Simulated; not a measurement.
Subject: the formation energy of RuO2 (rutile, P4₂/mnm) from the elements. Reaction: Ru (hcp) + O2 (gas) → RuO2 (rutile). Negative: the products are lower in energy. The value is per atom of the solid.

RuO2 (rutile, P4₂/mnm), 6 atoms in the cell; metallic (partly filled levels) with PBE; spin state with PBE: run without spin. Conventional cell: a = b = 4.5245 Å, c = 3.1195 Å, α = β = γ = 90.00°.

Method: PAW, neutral cells at 0 K with nuclei at rest, on structures from PBE. The program runs with its PAW set soft_1. Other levels take these structures. The lattices are those relaxed with PBE, so at other levels the solids can be strained, which adds to the spread. A dispersion term (D3(BJ), or D4 for r2SCAN) was computed beside these levels and is taken off wherever the name lacks it. Space groups of crystals are read within 0.01 Å. No Hubbard U is applied.

Measured enthalpy at 298 K, from tabulated formation enthalpies: -1.05 eV/atom (as tabulated in Friedrich and co-workers, 2018, arXiv:1811.08952). It holds thermal and zero-point parts that the computed values lack, which would shift all levels alike, taken here as about 0.04 eV/atom at most.

Give the error of each level (PBE, LDA, PBEsol, RPBE, r2SCAN) against measurement.


| Level | computed (eV/atom) | computed less measured |
|---|---|---|
| PBE | -1.02 | 0.03 |
| PBEsol | -1.10 | -0.05 |
| r2SCAN | -1.17 | -0.12 |
| RPBE | -0.84 | 0.21 |
| LDA | -1.37 | -0.32 |

PBE comes closest as the numbers stand, but a common shift within 0.04 eV/atom could hand that to PBEsol; LDA misses by 0.32 eV/atom.
